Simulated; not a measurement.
Antifluorite K2S was calculated with r²SCAN+rVV10 (PAW).

Settings: plane-wave cutoff 560 eV, 8×8×8 k mesh, Fermi–Dirac smearing 0.01 eV, scalar-relativistic PAW data made under PBE.

Computed at the level's own relaxed cell.

```xyz
3
Lattice="0.0000 3.6791 3.6791 3.6791 0.0000 3.6791 3.6791 3.6791 0.0000" Properties=species:S:1:pos:R:3 pbc="T T T"
K      1.8395     1.8395     1.8395
K      5.5186     5.5186     5.5186
S      0.0000     0.0000     0.0000
```

Q: List the 11 lowest band energies at Γ above −25 eV (eV, relative to the valence band maximum), grouping those that round alike.

A: At Γ: -13.13 (×3), -12.88 (×3), -10.06, -0.22 (×3), 2.69.
